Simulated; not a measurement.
```
Sn
1.0
    4.69813     0.00000     0.00000
   -2.34907     4.07010     0.00030
    0.00000     2.71451    15.38809
Sn
8
Direct
  0.99994   0.99987   0.00002
  0.93723   0.87445   0.18819
  0.58313   0.16626   0.25068
  0.52079   0.04157   0.43755
  0.16671   0.33343   0.49995
  0.10437   0.20874   0.68682
  0.75027   0.50055   0.74931
  0.68756   0.37513   0.93748
```

Computed with PBE (plane waves to 420 eV, PAW). No spin–orbit coupling. Its k-point mesh 12×12×3, Fermi–Dirac width 0.01 eV.

Question: Which polytype is this, and how does it compare with the cubic form?

Answer: Sn 12R (hcch), stacking ACBABACBCBAC, hexagonality 50 %, space group R-3m (a stacking that need not occur in nature); +8.4 meV/atom against 3C, layer spacing over a = 0.8188 (ideal 0.8165), PBE gap 0.00 eV.
